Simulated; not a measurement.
A hypothetical phase is included: elements placed on a structure type, which no database files for this compound.

By r2SCAN, the system below comes out a metal.

Number of open channels a spin (the run has no spin polarisation) at the Fermi level over the two-dimensional zone of GaAs (Fm-3m, rock salt, 2 atoms a cell, 18.8 Å³ an atom), current along the normal of (110), in fractions of the in-plane reciprocal vectors; no spin-orbit coupling.

Computed with r2SCAN (plane waves, PAW).

```
|864224444469996444442246|
|424422444666966644422442|
|422242226666966662224222|
|466662244666966644226666|
|466666644466966444666666|
|466666846466966464866666|
|466666844446964444866666|
|466666844489698444866666|
|466666844488688444866666|
|466666844489698444866666|
|466666844446964444866666|
|466666846466966464866666|
|466666644466966444666666|
|466662244666966644226666|
|422242226666966662224222|
|424422444666966644422442|
|864224444469996444442246|
|884888000888888800088848|
```
Scale: ten equal steps from 0 (start of '0') to 5 (end of '9'), in the order '0123456789'; x runs from -0.500 to 0.458, y from -0.500 (bottom) to 0.444 (top).

**Question.** The cell's area is 19.97 Å². Estimate the mean number of channels and the conductance per area of one spin.

**Answer.** Mean 2.62 channels, 1 % of the zone closed; G/A = 3.874 × 10⁻⁵ S × 2.62 / 19.97 Å² = 0.51 × 10¹⁵ S/m².
